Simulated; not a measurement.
A self-consistent single point of ZnGeN2 (Pna2_1, 16 atoms in the cell) with the unnamed code.

Method: PBE-D3BJ-ATM, PAW files (plane waves; the unnamed code).

```
ZnGeN2
1.0
    5.44844     0.00000     0.00000
    0.00000     6.43014     0.00000
    0.00000     0.00000     5.18917
Zn Ge N
4 4 8
Cartesian
  3.17824   5.62920   5.18558
  2.27020   0.80094   2.59100
  4.99442   2.41413   2.59100
  0.45402   4.01601   5.18558
  0.41844   0.80640   0.00135
  5.03000   5.62374   2.59593
  2.30578   4.02148   2.59593
  3.14266   2.40867   0.00135
  3.25648   5.52754   2.03638
  2.19196   0.90260   4.63097
  4.91618   2.31247   4.63097
  0.53226   4.11767   2.03638
  3.08452   2.50827   1.86291
  2.36391   3.92187   4.45749
  5.08813   5.72334   4.45749
  0.36031   0.70680   1.86291
```

Reference input (self-consistent single point, DFT, PBE, plane waves, PAW files): basis.ecutwfc = 30.9 Ry; kpoints.mp_grid.grid = 3 3 3; hamiltonian.xc = pbe; hamiltonian.pseudopotentials = {kind: paw} (the program's default PAW files); scf.occupations.method = fixed. This run's input differs from it in these lines:

```diff
@@ -29,2 +29,3 @@
   xc: pbe
+  dispersion: d3bjatm
   pseudopotentials: { paw: { folder: ./paw }, kind: paw }
```

Log, with long lists cut:

```
SCF iter   1: F=—  HF=-33540.131088 eV  |F-HF|=—  |Δ(HF+E_count)|=         —  Δρ=1.07e-1  dr2=2.00e1  ethr=3.10e-3  ⟨swp⟩=5.0  Hψ=2437  notcnv=0  defer=106
all-band conjugate gradients solve this SCF's bands
preconditioner: auto → Resta (q_TF=auto, 2.624 Å⁻¹)
SCF iter   2: F=—  HF=-33534.924438 eV  |F-HF|=—  |Δ(HF+E_count)|=    5.21e0  Δρ=3.78e-2  dr2=1.56e0  ethr=3.10e-3  ⟨swp⟩=3.0  Hψ=1294  notcnv=0  defer=105
   [... lines left out ...]
SCF iter   8: F=—  HF=-33534.685529 eV  |F-HF|=—  |Δ(HF+E_count)|=   2.23e-4  Δρ=9.28e-5  dr2=1.47e-5  ethr=1.11e-7  ⟨swp⟩=2.0  Hψ=1167  notcnv=0  defer=101
SCF iter   9: F=—  HF=-33534.685525 eV  |F-HF|=—  |Δ(HF+E_count)|=   4.07e-6  Δρ=2.71e-5  dr2=7.28e-7  ethr=1.02e-8  ⟨swp⟩=2.0  Hψ=1044  notcnv=0  defer=76
SCF iter  10: F=—  HF=-33534.685525 eV  |F-HF|=—  |Δ(HF+E_count)|=   6.02e-7  Δρ=8.05e-6  dr2=1.15e-7  ethr=6.94e-11  ⟨swp⟩=13.6  Hψ=3927  notcnv=0
SCF iter  11: F=-33534.685525 eV  HF=-33534.685525 eV  |F-HF|=6.87e-8  |Δ(HF+E_count)|=   4.74e-8  Δρ=6.71e-6  dr2=8.68e-8  ethr=6.94e-11  ⟨swp⟩=5.1  Hψ=2228  notcnv=0
SCF 1 converged in 11 iterations: F = -33534.685525 eV  dr2 = 8.68e-8
Free energy (F): -33534.685525 eV
Internal energy: -33534.685525 eV  (E = F + TS)
E sigma→0 (E₀):  -33534.685525 eV
Fermi energy:    9.746923 eV
--- Forces (eV/Å), atoms counted from 1 ---
  atom   1  Zn     0.00957852    -0.00203190     0.01858747
  atom   2  Zn    -0.00957852     0.00203190     0.01858747
  atom   3  Zn    -0.00957852    -0.00203190     0.01858747
  atom   4  Zn     0.00957852     0.00203190     0.01858747
  atom   5  Ge     0.00216949     0.01526637     0.00360419
  atom   6  Ge    -0.00216949    -0.01526637     0.00360419
  atom   7  Ge    -0.00216949     0.01526637     0.00360419
  atom   8  Ge     0.00216949    -0.01526637     0.00360419
  atom   9  N     -0.07449899     0.13711771    -0.11707063
   [... lines left out ...]
  atom  16  N      0.07171441     0.15102099     0.09485851
--- Stress (GPa, compression-positive) ---
        2.504865       0.000000       0.000000
        0.000000       2.460734       0.000000
        0.000000       0.000000       2.766517
  P = ⅓ Tr σ = 2.5774 GPa (25.774 kbar)
  The stress holds the Pulay correction. Without it, at fixed plane waves, as pw.x and ABINIT print it: P = 2.2154 GPa
```

The run converged in 11 iterations. Against the reference run the pressure goes from 5.93 to 2.58 GPa, the largest force moves little (0.193 to 0.195 eV/Å) and the gap on the mesh stays at 1.882 eV.

The starting cell comes from a database of computed structures (which also holds hypothetical and non-ambient phases and stackings), without a prior relaxation at this level. Its lattice was rescaled by a random factor within 2.5 % of one. The unnamed code's pressure includes its estimate of the finite-basis (Pulay) stress.

Keys are those of the unnamed code.
